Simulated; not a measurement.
A 127-atom cell of B vacancy + O on the N site in BN (P6_3mc), charge 0, off equilibrium (a step of a relaxation). Calculation: PBE, PAW (plane waves to 420 eV). 2×2×2 Γ-centred k-points, spin-polarised from a moment of 2 μB. The relaxation began from the geometry relaxed at the charge before, with small random moves.

```
127
Lattice="10.218 0.000 0.000 -5.109 8.849 0.000 0.000 0.000 8.449" Properties=species:S:1:pos:R:3 pbc="T T T"
B      1.292     0.706     4.206
O      0.025     1.492     0.358
N      1.407     0.697     2.669
B      0.019     1.503     6.311
B      1.295     0.739     8.458
N     -0.007     1.464     4.767
N      1.290     0.764     6.830
B     -1.244     3.680     2.095
B      0.017     2.987     4.172
N     -1.276     3.703     0.520
N      0.031     3.074     2.710
B     -1.278     3.691     6.320
B     -0.004     2.987     8.426
N     -1.288     3.687     4.759
N     -0.005     2.984     6.868
B     -2.547     5.897     2.112
B     -1.280     5.162     4.215
N     -2.551     5.893     0.526
N     -1.290     5.175     2.639
B     -2.555     5.896     6.330
B     -1.279     5.155     8.449
N     -2.554     5.893     4.753
N     -1.280     5.165     6.864
B     -3.862     8.156     2.150
B     -2.557     7.370     4.213
N     -3.841     8.159     0.541
N     -2.541     7.354     2.640
B     -3.831     8.113     6.322
B     -2.552     7.375     8.447
N     -3.834     8.098     4.754
N     -2.556     7.376     6.867
B      2.525     1.482     2.154
B      3.837     0.742     4.220
N      2.537     1.465     0.490
N      3.848     0.740     2.641
B      2.560     1.470     6.322
B      3.824     0.738     8.452
N      2.567     1.478     4.762
N      3.830     0.734     6.868
B      1.234     3.646     2.154
B      2.555     2.946     4.215
N      1.272     3.652     0.494
N      2.532     2.919     2.636
B      1.282     3.688     6.329
B      2.542     2.941     8.415
N      1.282     3.690     4.759
N      2.561     2.949     6.868
B     -0.002     5.899     2.120
B      1.278     5.156     4.215
N     -0.003     5.893     0.528
N      1.283     5.178     2.639
B      0.005     5.894     6.335
B      1.274     5.150     8.449
N      0.002     5.901     4.757
N      1.281     5.157     6.863
B     -1.282     8.113     2.118
B      0.000     7.376     4.227
N     -1.272     8.111     0.530
N      0.006     7.370     2.640
B     -1.280     8.110     6.337
B      0.002     7.368     8.446
N     -1.278     8.115     4.750
N      0.006     7.373     6.867
B      5.109     1.467     2.114
B      6.384     0.738     4.217
N      5.116     1.476     0.529
N      6.375     0.738     2.642
B      5.113     1.476     6.338
B      6.397     0.733     8.446
N      5.116     1.473     4.754
N      6.392     0.738     6.866
B      3.822     3.679     2.119
B      5.113     2.947     4.219
N      3.827     3.685     0.526
N      5.112     2.950     2.637
B      3.828     3.685     6.333
B      5.109     2.945     8.446
N      3.833     3.683     4.757
N      5.107     2.947     6.870
B      2.555     5.904     2.111
B      3.829     5.159     4.224
N      2.558     5.902     0.530
N      3.838     5.163     2.644
B      2.556     5.896     6.330
B      3.831     5.166     8.450
N      2.560     5.894     4.752
N      3.836     5.156     6.869
B      1.278     8.116     2.116
B      2.558     7.372     4.223
N      1.276     8.108     0.528
N      2.548     7.363     2.637
B      1.282     8.106     6.332
B      2.564     7.381     8.447
N      1.276     8.106     4.752
N      2.553     7.368     6.864
B      7.701     1.469     2.091
B      8.971     0.726     4.177
N      7.669     1.450     0.502
N      8.818     0.702     2.702
B      7.660     1.473     6.320
B      8.925     0.706     8.440
N      7.660     1.474     4.755
N      8.924     0.766     6.846
B      6.391     3.683     2.120
B      7.666     2.951     4.223
N      6.387     3.681     0.533
N      7.667     2.962     2.676
B      6.394     3.686     6.333
B      7.685     2.922     8.425
N      6.390     3.684     4.756
N      7.666     2.944     6.868
B      5.116     5.904     2.116
B      6.385     5.157     4.220
N      5.106     5.904     0.530
N      6.386     5.160     2.637
B      5.116     5.897     6.333
B      6.383     5.163     8.450
N      5.111     5.891     4.754
N      6.387     5.165     6.863
B      3.847     8.137     2.159
B      5.109     7.381     4.220
N      3.846     8.101     0.501
N      5.124     7.409     2.635
B      3.835     8.107     6.329
B      5.095     7.408     8.464
N      3.835     8.097     4.760
N      5.113     7.376     6.862
```

**Question.** Which atoms (counted from 1) feel the largest forces, and how much energy is released by the end of this relaxation?

**Answer.** 
```json
[
 {"atom": "B40", "Fx": "1.78", "Fy": "0.64", "Fz": "-1.68", "size (eV/Å)": "2.53"},
 {"atom": "N3", "Fx": "-1.02", "Fy": "-0.75", "Fz": "1.76", "size (eV/Å)": "2.17"},
 {"atom": "B9", "Fx": "-0.49", "Fy": "-0.80", "Fz": "1.74", "size (eV/Å)": "1.98"},
 {"atom": "B32", "Fx": "0.79", "Fy": "-0.10", "Fz": "-1.77", "size (eV/Å)": "1.94"},
 {"atom": "N11", "Fx": "-1.76", "Fy": "-0.08", "Fz": "-0.79", "size (eV/Å)": "1.93"},
 {"atom": "B97", "Fx": "-1.08", "Fy": "0.48", "Fz": "1.52", "size (eV/Å)": "1.92"}
]
```
Relaxation lowers the energy by 0.96 eV.
